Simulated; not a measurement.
Start from InSb in the zinc blende structure (space group F-43m, No. 216; a = 6.556 Å). Axes: x, y, z lie along the cube axes.

Level of theory: r2SCAN (plane waves to 500 eV, PAW, no spin-orbit coupling).

Base values:

The valley order is Γ 0.02 eV; L along ⟨111⟩ 0.77 eV; a point along ⟨100⟩, about 0.8 Å⁻¹ from Γ 1.48 eV and the pressure is 0.0 GPa.

Now apply this change: a pure shear with ε_xy = ε_yx = 0.0200, atoms relaxed at fixed cell.

Problem. Predict the new energy relative to the base, valley order and pressure.

Solution. The energy goes up by 5.2 meV/atom; the valley order (the lowest conduction-band minima on the path, energy above the VBM, named in the base's zone) becomes Γ 0.01 eV; L along [1-1-1] 0.47 eV; L along [111] 0.81 eV; X along [001] 1.20 eV (base: Γ 0.02 eV; L along ⟨111⟩ 0.77 eV; a point along ⟨100⟩, about 0.8 Å⁻¹ from Γ 1.48 eV); the pressure (mean of the normal stresses, compression positive) remains 0.0 GPa.

Spin-orbit coupling, missing from the scalar runs, can matter with Sb. The cells carry an imposed strain or load. No phonon test of stability was made. All final runs are without spin polarisation.

The program is a quantum-chemistry and plane-wave code.
